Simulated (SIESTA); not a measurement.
## Several settings converged on Ag3Au (I4mm, 4 atoms in the cell)

```yaml
crystal:
  lattice:
    - [-2.05332, 2.05332, 4.08531]
    - [2.05332, -2.05332, 4.08531]
    - [2.05332, 2.05332, -4.08531]
  atoms:
    - { symbol: Ag, position: [0.75000, 0.25000, 0.50000] }
    - { symbol: Ag, position: [0.25000, 0.75000, 0.50000] }
    - { symbol: Ag, position: [0.50612, 0.50612, 0.00000] }
    - { symbol: Au, position: [0.00000, 0.00000, 0.00000] }
```

Base method: GGA PBEsol, numerical atomic orbitals DZP, PseudoDojo PBEsol standard norm-conserving potentials (rewritten from UPF to PSML) (SIESTA).

Base settings: XC.functional = GGA; XC.authors = PBEsol; potentials = PseudoDojo PBEsol standard; PAO.BasisSize = DZP; PAO.EnergyShift = 0.005 Ry; MeshCutoff = 350 Ry; kgrid.MonkhorstPack = 5 5 5; OccupationFunction = MP; OccupationMPOrder = 0; ElectronicTemperature = 1160.45 K.

**The k-point mesh at a smearing width of 0.02 eV**

In this ladder: ElectronicTemperature = 232.09 K.

Only quantities that move along the ladder and can be compared are tabulated.

```tsv
kgrid.MonkhorstPack	free energy less the last step's (meV/atom)	pressure (GPa)	largest difference of a force vector from the last step's (eV/Å)
4 4 4	-21.22	-5.60	0.017
6 6 6	-3.37	-4.84	0.001
8 8 8	-0.79	-5.14	0.003
12 12 12	0.76	-5.14	0.002
15 15 15	0.00	-5.22	0.000
```

Coarsest kgrid.MonkhorstPack that holds the free energy within 2 meV/atom of the last step, with all finer ones: 8 8 8; the step before is off by 3.4 meV/atom.

Coarsest kgrid.MonkhorstPack that holds the pressure within 0.2 GPa of the last step, with all finer ones: 8 8 8; the step before is off by 0.38 GPa.

Coarsest kgrid.MonkhorstPack that holds the forces within 0.01 eV/Å of the last step, with all finer ones: 6 6 6; the step before is off by 0.017 eV/Å.

**The width of Fermi-Dirac smearing**

In this ladder: kgrid.MonkhorstPack = 8 8 8; OccupationFunction = FD; OccupationMPOrder = default.

Narrow widths need finer meshes than wide ones, so the last steps can hold mesh noise.

Only quantities that move along the ladder and can be compared are tabulated; pressure and forces are left out.

```tsv
ElectronicTemperature	free energy less the last step's (meV/atom)
11604.5 K	-551.78
5802.26 K	-104.57
3481.36 K	-33.60
1160.45 K	0.00
```

Widest ElectronicTemperature that holds the free energy within 5 meV/atom: not settled: the last two steps still differ by 34 meV/atom, over half the tolerance, so the ladder does not show it.

On the base run: the starting cell comes from a database of computed structures (which also holds hypothetical and non-ambient phases and stackings), without a prior relaxation at this level. Its lattice was rescaled by up to half a per cent. One atom was moved a little off its site on purpose. Values carry the incompleteness of an atom-centred basis. In the base run, with a pressure of about -5 GPa the cell is away from its equilibrium volume at this level.

Left out of this page: 2 runs of the series outside the window shown, repeating another row's setting, or not comparable.
